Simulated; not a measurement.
This concerns the energy of the reaction between neutral defects in SiC (4H, P6₃mc). Reaction: cell B + C (graphite) → cell A. A negative value means that the right-hand side lies lower.

Cell A: a supercell of 72 sites of SiC (4H, P6₃mc) with O off the lattice sites (3 Si at 1.79 Å); spin state with PBE: net moment 1.8 μB a cell, k-point mesh 3×3×2.
```yaml
crystal:
  lattice:
    - [9.21678, 0.00000, 0.00000]
    - [-4.60839, 7.98196, 0.00000]
    - [0.00000, 0.00000, 10.05768]
  atoms:
    - { symbol: Si, position: [0.22192, 0.11027, 0.93742] }
    - { symbol: Si, position: [0.10721, 0.22026, 0.43648] }
    - { symbol: Si, position: [0.00009, 0.99989, 0.68707] }
    - { symbol: Si, position: [0.00004, 0.99995, 0.18706] }
    - { symbol: C, position: [0.22156, 0.10957, 0.75033] }
    - { symbol: C, position: [0.11060, 0.22196, 0.24901] }
    - { symbol: C, position: [0.00032, 0.99967, 0.49957] }
    - { symbol: C, position: [0.99991, 0.00008, 0.99996] }
    - { symbol: Si, position: [0.22192, 0.44495, 0.93742] }
    - { symbol: Si, position: [0.11157, 0.55647, 0.43690] }
    - { symbol: Si, position: [0.00009, 0.33351, 0.68707] }
    - { symbol: Si, position: [0.00004, 0.33340, 0.18706] }
    - { symbol: C, position: [0.22156, 0.44530, 0.75033] }
    - { symbol: C, position: [0.11114, 0.55561, 0.24870] }
    - { symbol: C, position: [0.00032, 0.33396, 0.49957] }
    - { symbol: C, position: [0.99991, 0.33313, 0.99996] }
    - { symbol: Si, position: [0.22222, 0.77777, 0.93452] }
    - { symbol: Si, position: [0.11157, 0.88842, 0.43690] }
    - { symbol: Si, position: [0.00009, 0.66670, 0.68628] }
    - { symbol: Si, position: [0.00334, 0.66833, 0.18525] }
    - { symbol: C, position: [0.22222, 0.77777, 0.74766] }
    - { symbol: C, position: [0.11114, 0.88884, 0.24870] }
    - { symbol: C, position: [0.99940, 0.66636, 0.49915] }
    - { symbol: C, position: [0.00140, 0.66736, 0.99853] }
    - { symbol: Si, position: [0.55504, 0.11027, 0.93742] }
    - { symbol: Si, position: [0.44708, 0.22748, 0.43679] }
    - { symbol: Si, position: [0.33329, 0.99989, 0.68628] }
    - { symbol: Si, position: [0.33166, 0.99665, 0.18525] }
    - { symbol: C, position: [0.55469, 0.10957, 0.75033] }
    - { symbol: C, position: [0.44142, 0.21617, 0.24442] }
    - { symbol: C, position: [0.33363, 0.00059, 0.49915] }
    - { symbol: C, position: [0.33263, 0.99858, 0.99853] }
    - { symbol: Si, position: [0.55556, 0.44443, 0.93761] }
    - { symbol: Si, position: [0.44708, 0.55291, 0.43679] }
    - { symbol: Si, position: [0.33095, 0.33213, 0.69091] }
    - { symbol: Si, position: [0.33310, 0.33320, 0.18628] }
    - { symbol: C, position: [0.55556, 0.44443, 0.74942] }
    - { symbol: C, position: [0.44142, 0.55856, 0.24442] }
    - { symbol: C, position: [0.31782, 0.32556, 0.50820] }
    - { symbol: C, position: [0.33265, 0.33298, 0.99896] }
    - { symbol: Si, position: [0.55504, 0.77807, 0.93742] }
    - { symbol: Si, position: [0.44352, 0.88842, 0.43690] }
    - { symbol: Si, position: [0.33329, 0.66670, 0.68628] }
    - { symbol: Si, position: [0.33166, 0.66833, 0.18525] }
    - { symbol: C, position: [0.55469, 0.77843, 0.75033] }
    - { symbol: C, position: [0.44438, 0.88884, 0.24870] }
    - { symbol: C, position: [0.33363, 0.66636, 0.49915] }
    - { symbol: C, position: [0.33263, 0.66736, 0.99853] }
    - { symbol: Si, position: [0.88889, 0.11110, 0.93700] }
    - { symbol: Si, position: [0.77973, 0.22026, 0.43648] }
    - { symbol: Si, position: [0.66648, 0.99989, 0.68707] }
    - { symbol: Si, position: [0.66659, 0.99995, 0.18706] }
    - { symbol: C, position: [0.88889, 0.11110, 0.74880] }
    - { symbol: C, position: [0.77803, 0.22196, 0.24901] }
    - { symbol: C, position: [0.66603, 0.99967, 0.49957] }
    - { symbol: C, position: [0.66685, 0.00008, 0.99996] }
    - { symbol: Si, position: [0.88971, 0.44495, 0.93742] }
    - { symbol: Si, position: [0.77251, 0.55291, 0.43679] }
    - { symbol: Si, position: [0.66786, 0.33213, 0.69091] }
    - { symbol: Si, position: [0.66678, 0.33320, 0.18628] }
    - { symbol: C, position: [0.89042, 0.44530, 0.75033] }
    - { symbol: C, position: [0.78382, 0.55856, 0.24442] }
    - { symbol: C, position: [0.67442, 0.32556, 0.50820] }
    - { symbol: C, position: [0.66701, 0.33298, 0.99896] }
    - { symbol: Si, position: [0.88971, 0.77807, 0.93742] }
    - { symbol: Si, position: [0.77973, 0.89278, 0.43648] }
    - { symbol: Si, position: [0.66786, 0.66904, 0.69091] }
    - { symbol: Si, position: [0.66678, 0.66689, 0.18628] }
    - { symbol: C, position: [0.89042, 0.77843, 0.75033] }
    - { symbol: C, position: [0.77803, 0.88939, 0.24901] }
    - { symbol: C, position: [0.67442, 0.68217, 0.50820] }
    - { symbol: C, position: [0.66701, 0.66733, 0.99896] }
    - { symbol: O, position: [0.55556, 0.44443, 0.39172] }
```

Cell B: a supercell of 72 sites of SiC (4H, P6₃mc) with O on a C site (4 Si at 1.98–2.01 Å); spin state with PBE: run without spin, k-point mesh 3×3×2.
```yaml
crystal:
  lattice:
    - [9.21678, 0.00000, 0.00000]
    - [-4.60839, 7.98196, 0.00000]
    - [0.00000, 0.00000, 10.05768]
  atoms:
    - { symbol: Si, position: [0.22163, 0.11004, 0.93852] }
    - { symbol: Si, position: [0.11067, 0.22200, 0.43812] }
    - { symbol: Si, position: [0.99954, 0.00046, 0.68714] }
    - { symbol: Si, position: [0.00007, 0.99993, 0.18811] }
    - { symbol: C, position: [0.22331, 0.11092, 0.75044] }
    - { symbol: C, position: [0.11123, 0.22228, 0.24982] }
    - { symbol: C, position: [0.00014, 0.99986, 0.50029] }
    - { symbol: C, position: [0.99995, 0.00005, 0.00044] }
    - { symbol: Si, position: [0.22163, 0.44492, 0.93852] }
    - { symbol: Si, position: [0.11115, 0.55564, 0.43751] }
    - { symbol: Si, position: [0.99954, 0.33241, 0.68714] }
    - { symbol: Si, position: [0.00007, 0.33347, 0.18811] }
    - { symbol: C, position: [0.22331, 0.44573, 0.75044] }
    - { symbol: C, position: [0.11110, 0.55554, 0.24976] }
    - { symbol: C, position: [0.00014, 0.33361, 0.50029] }
    - { symbol: C, position: [0.99995, 0.33323, 0.00044] }
    - { symbol: Si, position: [0.22222, 0.77778, 0.93798] }
    - { symbol: Si, position: [0.11115, 0.88885, 0.43751] }
    - { symbol: Si, position: [0.00108, 0.66721, 0.68692] }
    - { symbol: Si, position: [0.00036, 0.66684, 0.18803] }
    - { symbol: C, position: [0.22222, 0.77778, 0.74987] }
    - { symbol: C, position: [0.11110, 0.88890, 0.24976] }
    - { symbol: C, position: [0.99990, 0.66662, 0.50017] }
    - { symbol: C, position: [0.00008, 0.66671, 0.00041] }
    - { symbol: Si, position: [0.55508, 0.11004, 0.93852] }
    - { symbol: Si, position: [0.44429, 0.22190, 0.43725] }
    - { symbol: Si, position: [0.33279, 0.99892, 0.68692] }
    - { symbol: Si, position: [0.33316, 0.99964, 0.18803] }
    - { symbol: C, position: [0.55427, 0.11092, 0.75044] }
    - { symbol: C, position: [0.44441, 0.22215, 0.24969] }
    - { symbol: C, position: [0.33338, 0.00010, 0.50017] }
    - { symbol: C, position: [0.33329, 0.99992, 0.00041] }
    - { symbol: Si, position: [0.55556, 0.44444, 0.94863] }
    - { symbol: Si, position: [0.44429, 0.55571, 0.43725] }
    - { symbol: Si, position: [0.31891, 0.32612, 0.68408] }
    - { symbol: Si, position: [0.33363, 0.33348, 0.18830] }
    - { symbol: O, position: [0.55556, 0.44444, 0.75221] }
    - { symbol: C, position: [0.44441, 0.55559, 0.24969] }
    - { symbol: C, position: [0.33461, 0.33397, 0.50050] }
    - { symbol: C, position: [0.33291, 0.33312, 0.99908] }
    - { symbol: Si, position: [0.55508, 0.77837, 0.93852] }
    - { symbol: Si, position: [0.44436, 0.88885, 0.43751] }
    - { symbol: Si, position: [0.33279, 0.66721, 0.68692] }
    - { symbol: Si, position: [0.33316, 0.66684, 0.18803] }
    - { symbol: C, position: [0.55427, 0.77669, 0.75044] }
    - { symbol: C, position: [0.44446, 0.88890, 0.24976] }
    - { symbol: C, position: [0.33338, 0.66662, 0.50017] }
    - { symbol: C, position: [0.33329, 0.66671, 0.00041] }
    - { symbol: Si, position: [0.88889, 0.11111, 0.93826] }
    - { symbol: Si, position: [0.77800, 0.22200, 0.43812] }
    - { symbol: Si, position: [0.66759, 0.00046, 0.68714] }
    - { symbol: Si, position: [0.66653, 0.99993, 0.18811] }
    - { symbol: C, position: [0.88889, 0.11111, 0.75027] }
    - { symbol: C, position: [0.77772, 0.22228, 0.24982] }
    - { symbol: C, position: [0.66639, 0.99986, 0.50029] }
    - { symbol: C, position: [0.66677, 0.00005, 0.00044] }
    - { symbol: Si, position: [0.88996, 0.44492, 0.93852] }
    - { symbol: Si, position: [0.77810, 0.55571, 0.43725] }
    - { symbol: Si, position: [0.67388, 0.32612, 0.68408] }
    - { symbol: Si, position: [0.66652, 0.33348, 0.18830] }
    - { symbol: C, position: [0.88908, 0.44573, 0.75044] }
    - { symbol: C, position: [0.77785, 0.55559, 0.24969] }
    - { symbol: C, position: [0.66603, 0.33397, 0.50050] }
    - { symbol: C, position: [0.66688, 0.33312, 0.99908] }
    - { symbol: Si, position: [0.88996, 0.77837, 0.93852] }
    - { symbol: Si, position: [0.77800, 0.88933, 0.43812] }
    - { symbol: Si, position: [0.67388, 0.68109, 0.68408] }
    - { symbol: Si, position: [0.66652, 0.66637, 0.18830] }
    - { symbol: C, position: [0.88908, 0.77669, 0.75044] }
    - { symbol: C, position: [0.77772, 0.88877, 0.24982] }
    - { symbol: C, position: [0.66603, 0.66539, 0.50050] }
    - { symbol: C, position: [0.66688, 0.66709, 0.99908] }
```

Reference: C (graphite, P6₃/mmc), 4 atoms in the cell, k-point mesh 18×18×6 on the run's own vectors. Conventional cell: a = 2.465 Å, b = 2.465 Å, c = 6.742 Å, α = 90.00°, β = 90.00°, γ = 120.00°.

Computed with an electronic-structure code (plane waves, PAW), the program's default PAW set, cutoff 420 eV, 500 eV for r2SCAN. The structures are at rest with PBE+D3(BJ), within the held lattices; other levels are single points on them. HSE06 runs on coarser k-point meshes, mended by the PBE difference between the two meshes. Some cells are metallic or hold partly filled levels, where a hybrid on a coarse mesh is less sure. Neutral cells; Fermi-Dirac smearing of at most 0.05 eV in the solids, energies taken to zero width. The lattices are those relaxed with PBE+D3(BJ), so at other levels the solids can be strained, which adds to the spread. Larger cells are relaxed from a start prepared with the learned potential CHGNet, on a coarser mesh till forces fall under 0.03 eV/Å, which some starts already meet. A dispersion term (D3(BJ), or D4 for r2SCAN) was computed beside these levels and is taken off wherever the name lacks it. The PAW files were made for PBE and serve at the other functionals too. Space groups of crystals are read within 0.01 Å. No zero-point or thermal terms. Cells are local rest points, mostly with their start's symmetry. No search over spin orders was made beyond those shown. No correction for cell size. The state moves with the level: A has a net moment of 2.0 μB with r2SCAN and 1.8 μB with PBE. The state moves with the level: A has a net moment of 2.0 μB with HSE06 and 1.8 μB with PBE. Cell B has symmetry P3m1 within 0.02 Å and got no random move, so less symmetric positions, which may lie lower, weren't tried.

Q: Estimate the value that PBE returns for this input.

A: 4.02 eV, for cell B + C (graphite) → cell A.

Q: What do the other levels give, and how wide is the spread?

A: 
| Method | value (eV) | less PBE |
|---|---|---|
| PBE+D3(BJ) | 3.82 | -0.20 |
| r2SCAN | 3.62 | -0.40 |
| HSE06 | 4.03 | 0.01 |

The levels shown span 0.41 eV, from r2SCAN (3.62) to HSE06 (4.03).

The program is a first-principles code.
